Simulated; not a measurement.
## Effective masses and thermopower of MgSe under load (space group R-3m)

Consider the following.

```yaml
crystal:
  lattice:
    - [0.04196, 2.75561, 2.75561]
    - [2.75561, 0.04196, 2.75561]
    - [2.75561, 2.75561, 0.04196]
  atoms:
    - { symbol: Mg, position: [0.00000, 0.00000, 0.00000] }
    - { symbol: Se, position: [0.50000, 0.50000, 0.50000] }
```

Calculation: PBEsol with spin-orbit coupling, rigid bands (plane waves, PAW). Condition of this run: uniaxial stress along [111] of -2 GPa (compression positive) (the target of the relaxation). How the cell was made: cell and atoms relaxed with PBEsol, then loaded as said.

| Item | Result |
|---|---|
| band gap | 1.54 eV |
| electron conductivity mass (300 K, dilute, from the conductivity averaged over directions) | 0.29 mₑ |
| hole conductivity mass (300 K, dilute, from the conductivity averaged over directions; much heavier along [111] than across it) | 0.68 mₑ |
| effective density of states N_c (300 K) | 1.3e19 cm⁻³ |
| effective density of states N_v (300 K) | 1.7e19 cm⁻³ |
| density-of-states mass, electrons | 0.64 mₑ |
| density-of-states mass, holes | 0.77 mₑ |
| Seebeck coefficient, n-type 1e19 cm⁻³, 300 K | -241 μV/K |
| best n-type power factor at 300 K for τ = 10 fs (along x, y or z, which are equivalent here; densities from 1e16 to 1e21 cm⁻³ tried, whether or not they can be reached) | 7.0 μW/(cm·K²) at 3e19 cm⁻³ |
| Seebeck coefficient, p-type 1e19 cm⁻³, 300 K | 293 μV/K |

Rigid bands; masses and Seebeck coefficients take one relaxation time τ for all states and one kind of carrier; polarons and phonon drag are left out.
